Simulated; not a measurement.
Levels about the gap of amorphous In₉Ga₉Zn₉O₄₁Ta₂ (70 atoms in a cell of 887 Å³, 6.11 g/cm³; zone centre alone, so wide bands show as single levels with stretches between that a denser mesh fills), at the geometry that PBE relaxed, where it gives -0.6 GPa on a denser mesh. The participation number counts the atoms over which a state spreads; weights are charges in smoothed Voronoi cells. The levels come from a single point, so bond lengths are those of that geometry. Method of the levels: PBE, scalar-relativistic without spin-orbit coupling. Sampling: the zone centre alone; Fermi-Dirac width 0.02 eV; no spin polarisation. At PBE the levels at the filled edge of the gap are localised (band-tail or defect states).

It comes from a melt-quench run on a machine-learned potential (CHGNet), relaxed afterwards by DFT. O atoms were pushed apart under 1.9 Å during the dynamics, to hinder bonds among them. The hot cell started wider than the set density and was brought back towards it in steps. It is the lowest in DFT energy of 2 quenches. It is a model cell: composition and starting density were chosen by hand, and all elements were melted together. No dispersion term was used. Its density ended at the set value, 6.11 g/cm³. Cooling (nominally 210 K/ps over its main leg) ran many orders faster than in experiment, which tends to leave more defects and strain. Values belong to this one cell and scatter from quench to quench. The volume was held where the preparation left it, at a PBE pressure of -0.6 GPa (tension). Stress components on the final sampling reach 1.5 GPa.

| E - E(highest filled), eV | filling | participation number | largest on | weight O | weight In | weight Ta | weight Zn |
|---|---|---|---|---|---|---|---|
| -0.36 | filled | 29.5 | O, 4 neighbours | 0.83 | 0.02 | 0.01 | 0.13 |
| -0.34 | filled | 16.8 | O, 3 neighbours | 0.90 | 0.02 | 0.00 | 0.06 |
| -0.28 | filled | 17.7 | O, 4 neighbours | 0.88 | 0.02 | 0.00 | 0.08 |
| -0.14 | filled | 8.3 | O, 3 neighbours | 0.91 | 0.03 | 0.01 | 0.04 |
| -0.11 | filled | 20.0 | O, 4 neighbours | 0.84 | 0.02 | 0.00 | 0.13 |
| -0.01 | filled | 8.0 | O, 3 neighbours | 0.80 | 0.02 | 0.01 | 0.16 |
| 0.00 | filled | 7.9 | O, 3 neighbours | 0.89 | 0.01 | 0.00 | 0.09 |
| 1.07 | empty | 61.6 | In, 6 neighbours | 0.52 | 0.21 | 0.01 | 0.13 |
| 3.32 | empty | 16.9 | In, 6 neighbours | 0.54 | 0.31 | 0.06 | 0.03 |
| 3.49 | empty | 33.0 | In, 7 neighbours | 0.53 | 0.24 | 0.10 | 0.08 |
| 3.70 | empty | 22.3 | Ta, 6 neighbours | 0.51 | 0.23 | 0.15 | 0.04 |
| 3.88 | empty | 26.7 | Ta, 6 neighbours | 0.51 | 0.23 | 0.15 | 0.06 |
| 3.89 | empty | 38.3 | In, 6 neighbours | 0.56 | 0.20 | 0.04 | 0.10 |
| 4.07 | empty | 15.1 | Ta, 6 neighbours | 0.44 | 0.22 | 0.27 | 0.03 |

Most localised among these is the filled level at +0.00 eV, on a O atom, which has 3 neighbours (Ga 1.85 Å, Ga 1.91 Å, Zn 1.97 Å).
